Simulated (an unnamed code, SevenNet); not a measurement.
**How the bulk modulus of rock-salt LaN moves with the method**

No measured value is used here.

```
level (code)              value (GPa)  cell (Å³/atom)
------------------------  -----------  --------------
SevenNet-l3i5 (SevenNet)            ?           18.69
PBE (unnamed code)                      122           18.73
PBEsol (unnamed code)                   129           18.10
r²SCAN (unnamed code)                   131           18.66
```

Task: Complete the blanks.

Result: 
- SevenNet-l3i5 (SevenNet), value (GPa): 127

PBE, PBEsol, r²SCAN: the bulk modulus is −V dP/dV from two relaxed cells at ±2 % in volume. Each level is taken at its own relaxed cell. Cutoffs differ between the levels. The unnamed code's density-functional and Hartree–Fock values are scalar-relativistic unless marked +SOC, with PAW data made under PBE.

Machine-learned potentials (SevenNet-l3i5) are trained on DFT data, which may include these solids.

The unnamed code is a first-principles code.
